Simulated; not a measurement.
The parent structure is LiF in the rock salt structure (space group Fm-3m, No. 225).

```xyz
2
Lattice="0.0000 2.0340 2.0340 2.0340 0.0000 2.0340 2.0340 2.0340 0.0000" Properties=species:S:1:pos:R:3 pbc="T T T"
Li     0.0000     0.0000     0.0000
F      2.0340     2.0340     2.0340
```

Cartesian axes are those of the cell as printed.

Computed with an electronic-structure code, PBE, PAW, cutoff 420 eV, without spin-orbit coupling.

Strains are applied to the cell and any free atomic positions relax; under biaxial strain the out-of-plane vector relaxes too.

One change was made to it. Results:

The band gap grows by 0.14 eV to 8.97 eV; the valence-band top at Γ (three highest levels, from the VBM) is 0.00, -0.08, -0.08 eV.

Question: Name the change that was made.
A) biaxial strain −2.00 %, plane normal [001], relaxed out of plane
B) biaxial strain −3.00 %, plane normal [001], relaxed out of plane
C) biaxial strain −1.00 %, plane normal [001], relaxed out of plane
D) biaxial strain +2.50 %, plane normal [001], relaxed out of plane
E) biaxial strain +1.00 %, plane normal [001], relaxed out of plane

Answer: A, biaxial strain −2.00 %, plane normal [001], relaxed out of plane. For comparison, the band gap in the other runs: biaxial strain +2.50 %, plane normal [001], relaxed out of plane gives 8.54 eV; biaxial strain +1.00 %, plane normal [001], relaxed out of plane gives 8.72 eV; biaxial strain −1.00 %, plane normal [001], relaxed out of plane gives 8.90 eV; biaxial strain −3.00 %, plane normal [001], relaxed out of plane gives 9.03 eV.

No phonon test of stability was made.
